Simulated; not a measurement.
Base system: SrTiO3 in the cubic perovskite structure (space group Pm-3m, No. 221).

```
SrTiO3
1.0
    3.89141     0.00000     0.00000
    0.00000     3.89141     0.00000
    0.00000     0.00000     3.89141
Sr Ti O
1 1 3
Cartesian
  0.00000   0.00000   0.00000
  1.94570   1.94570   1.94570
  0.00000   1.94570   1.94570
  1.94570   1.94570   0.00000
  1.94570   0.00000   1.94570
```

Cartesian axes are those of the cell as printed.

The values are results of plane-wave PAW DFT at the PBEsol level (unnamed code 420 eV), scalar-relativistic without spin-orbit coupling, earlier PAW set, not measurements.

Base values:

The band gap comes out as 1.86 eV, the smallest direct gap is 2.19 eV and the shortest interatomic distance comes out as 1.946 Å.

Perturbation: uniaxial strain ε_yy = −2.06 %, all other strain components held at zero, atoms relaxed at fixed cell.

**Question.** How does this affect the stress?

**Answer.** The stress (xx, yy, zz, yz, xz, xy; compression positive) comes out as (2.25, 8.07, 2.25, 0.00, 0.00, 0.00) GPa.

**Question.** What happens to the band gap?

**Answer.** The band gap hardly moves (1.86 eV against 1.85 eV).

**Question.** How does this affect the smallest direct gap?

**Answer.** The smallest direct gap decreases by 0.02 eV, from 2.19 eV to 2.17 eV.

Whether these cells are dynamically stable was not tested. All final runs are without spin polarisation. Many cubic perovskites are stable only at high temperature; tilts and polar distortions were not tested.
